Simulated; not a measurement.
A structure of tetragonal HfO2 with Al and Ta, 48 sites off equilibrium:

```xyz
48
Lattice="7.2087 7.2087 0.0000 -7.2087 7.2087 0.0000 0.0000 0.0000 5.2641" Properties=species:S:1:pos:R:3 pbc="T T T"
Al    -1.8022     5.3501     2.6883
Ta    -1.8022     8.8424     2.4445
Hf     1.7862     1.7573     2.7450
Hf     1.7260     5.2998     2.5072
Hf     1.8182     8.9660     2.7450
Hf    -5.3304     5.2998     2.5072
Hf     5.4066     5.4475     2.8433
Hf    -1.8022     1.8827     2.5921
Hf    -3.5931     3.4899    -0.0271
Hf    -3.5277     7.0641    -0.0126
Hf     0.0414    -0.0328    -0.0019
Hf    -0.0112     3.4899    -0.0271
Hf    -0.0766     7.0641    -0.0126
Hf     0.0280    10.8082     0.0241
Hf     3.5764     3.5995     0.0241
Hf     3.5629     7.1759    -0.0019
O     -1.8022     3.7608     1.6832
O     -1.8022     6.9198     1.6030
O     -5.2364     7.2411     1.7188
O      1.9537     3.4448     1.5718
O      1.6320     7.2411     1.7188
O      1.6506    10.6535     1.5718
O     -1.8022    10.8196     1.8938
O      5.4066     7.1922     1.7400
O     -1.8022     3.4577     4.3061
O     -1.8022     7.4191     4.1545
O     -5.2845     7.4930     4.3766
O      1.7772     3.5671     4.1929
O      1.6802     7.4930     4.3766
O      1.8271    10.7759     4.1929
O     -1.8022    11.3026     4.5551
O      5.4066     7.0891     4.4015
O     -3.8996     5.2798     0.8503
O     -3.2374     8.9486     0.8502
O     -0.0316     1.7810     1.0888
O      0.2952     5.2798     0.8503
O     -0.3670     8.9486     0.8502
O      0.1650    12.6254     1.0166
O      3.4394     5.4167     1.0166
O      3.6359     8.9898     1.0888
O     -3.4605     5.4479     3.5177
O     -3.4483     9.2757     3.4435
O     -0.0395     1.7411     3.6935
O     -0.1438     5.4479     3.5177
O     -0.1561     9.2757     3.4435
O      0.1524    12.8050     3.6322
O      3.4520     5.5963     3.6322
O      3.6438     8.9499     3.6935
```

Level of theory: PBE (plane waves to 420 eV, PAW). No spin–orbit coupling; the runs are not spin-polarised. Its k-point mesh 2×2×4, Fermi–Dirac width 0.01 eV.

Question: What forces act on the atoms (eV/Å, in the order given), and what is the pressure?

Answer: 
```json
[
 {"atom": "Al1", "Fx": "0.000", "Fy": "-0.011", "Fz": "0.051"},
 {"atom": "Ta2", "Fx": "0.000", "Fy": "0.372", "Fz": "0.296"},
 {"atom": "Hf3", "Fx": "0.096", "Fy": "-0.044", "Fz": "-0.139"},
 {"atom": "Hf4", "Fx": "0.091", "Fy": "-0.001", "Fz": "0.099"},
 {"atom": "Hf5", "Fx": "-0.096", "Fy": "-0.044", "Fz": "-0.139"},
 {"atom": "Hf6", "Fx": "-0.091", "Fy": "-0.001", "Fz": "0.099"},
 {"atom": "Hf7", "Fx": "0.000", "Fy": "-0.029", "Fz": "-0.271"},
 {"atom": "Hf8", "Fx": "0.000", "Fy": "-0.123", "Fz": "0.043"},
 {"atom": "Hf9", "Fx": "-0.009", "Fy": "0.056", "Fz": "0.029"},
 {"atom": "Hf10", "Fx": "-0.085", "Fy": "0.241", "Fz": "-0.124"},
 {"atom": "Hf11", "Fx": "-0.032", "Fy": "-0.072", "Fz": "0.335"},
 {"atom": "Hf12", "Fx": "0.009", "Fy": "0.056", "Fz": "0.029"},
 {"atom": "Hf13", "Fx": "0.085", "Fy": "0.241", "Fz": "-0.124"},
 {"atom": "Hf14", "Fx": "-0.148", "Fy": "-0.037", "Fz": "-0.006"},
 {"atom": "Hf15", "Fx": "0.148", "Fy": "-0.037", "Fz": "-0.006"},
 {"atom": "Hf16", "Fx": "0.032", "Fy": "-0.072", "Fz": "0.335"},
 {"atom": "O17", "Fx": "0.000", "Fy": "0.271", "Fz": "-0.012"},
 {"atom": "O18", "Fx": "0.000", "Fy": "-0.266", "Fz": "-0.025"},
 {"atom": "O19", "Fx": "-0.028", "Fy": "-0.047", "Fz": "-0.113"},
 {"atom": "O20", "Fx": "-0.095", "Fy": "0.018", "Fz": "-0.079"},
 {"atom": "O21", "Fx": "0.028", "Fy": "-0.047", "Fz": "-0.113"},
 {"atom": "O22", "Fx": "0.095", "Fy": "0.018", "Fz": "-0.079"},
 {"atom": "O23", "Fx": "0.000", "Fy": "-0.168", "Fz": "-0.093"},
 {"atom": "O24", "Fx": "0.000", "Fy": "-0.027", "Fz": "-0.122"},
 {"atom": "O25", "Fx": "0.000", "Fy": "0.052", "Fz": "-0.182"},
 {"atom": "O26", "Fx": "0.000", "Fy": "-0.128", "Fz": "-0.139"},
 {"atom": "O27", "Fx": "-0.023", "Fy": "-0.030", "Fz": "-0.027"},
 {"atom": "O28", "Fx": "-0.037", "Fy": "0.111", "Fz": "-0.074"},
 {"atom": "O29", "Fx": "0.023", "Fy": "-0.030", "Fz": "-0.027"},
 {"atom": "O30", "Fx": "0.037", "Fy": "0.111", "Fz": "-0.074"},
 {"atom": "O31", "Fx": "0.000", "Fy": "-0.044", "Fz": "-0.025"},
 {"atom": "O32", "Fx": "0.000", "Fy": "0.101", "Fz": "-0.148"},
 {"atom": "O33", "Fx": "0.069", "Fy": "0.009", "Fz": "0.077"},
 {"atom": "O34", "Fx": "0.017", "Fy": "-0.093", "Fz": "0.119"},
 {"atom": "O35", "Fx": "-0.015", "Fy": "0.008", "Fz": "0.061"},
 {"atom": "O36", "Fx": "-0.069", "Fy": "0.009", "Fz": "0.077"},
 {"atom": "O37", "Fx": "-0.017", "Fy": "-0.093", "Fz": "0.119"},
 {"atom": "O38", "Fx": "0.020", "Fy": "-0.001", "Fz": "0.022"},
 {"atom": "O39", "Fx": "-0.020", "Fy": "-0.001", "Fz": "0.022"},
 {"atom": "O40", "Fx": "0.015", "Fy": "0.008", "Fz": "0.061"},
 {"atom": "O41", "Fx": "0.113", "Fy": "-0.061", "Fz": "0.036"},
 {"atom": "O42", "Fx": "0.173", "Fy": "-0.048", "Fz": "-0.029"},
 {"atom": "O43", "Fx": "0.065", "Fy": "0.031", "Fz": "0.036"},
 {"atom": "O44", "Fx": "-0.113", "Fy": "-0.061", "Fz": "0.036"},
 {"atom": "O45", "Fx": "-0.173", "Fy": "-0.048", "Fz": "-0.029"},
 {"atom": "O46", "Fx": "0.017", "Fy": "-0.041", "Fz": "0.091"},
 {"atom": "O47", "Fx": "-0.017", "Fy": "-0.041", "Fz": "0.091"},
 {"atom": "O48", "Fx": "-0.065", "Fy": "0.031", "Fz": "0.036"}
]
```

Pressure: -0.37 GPa.
